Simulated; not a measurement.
Start of a relaxation of (MgTe)3/(AgI)1 zinc blende (110) superlattice on InSb (MgTe and AgI held in this type, which need not be the stable form) (the substrate's cell is 0.3 % off cubic on its mesh, so the two in-plane strains differ):

```
CELL_PARAMETERS angstrom
      4.69647     0.00000     0.00000
      0.00000     6.62475     0.00000
      0.00000     0.00000     9.18220
ATOMIC_POSITIONS crystal
  Mg 0.00000 0.00000 0.00000
  Te 0.50000 0.25000 0.00000
  Mg 0.50000 0.50000 0.24787
  Te 0.00000 0.75000 0.24787
  Mg 0.00000 0.00000 0.49574
  Te 0.50000 0.25000 0.49574
  Ag 0.50000 0.50000 0.74787
  I  0.00000 0.75000 0.74787
```

Level of theory: PBE (plane waves to 420 eV, PAW). Spin–orbit coupling is left out. Its k-point mesh 5×4×3, Fermi–Dirac width 0.01 eV.

Held fixed: cell quantities a, b, angles; free forces relaxed under 0.02 eV/Å.

What does it relax into, and how much energy is released?

The energy falls by 0.158 eV, and the end has space group Pmm2, which the start had and the run cannot lower.

```
CELL_PARAMETERS angstrom
      4.69647     0.00000     0.00000
      0.00000     6.62475     0.00000
      0.00000     0.00000     9.19503
ATOMIC_POSITIONS crystal
  Mg 0.00000 0.01571 0.00915
  Te 0.50000 0.24785 0.00502
  Mg 0.50000 0.50385 0.24787
  Te 0.00000 0.74639 0.24787
  Mg 0.00000 0.01571 0.48658
  Te 0.50000 0.24785 0.49071
  Ag 0.50000 0.45643 0.74787
  I  0.00000 0.76621 0.74787
```
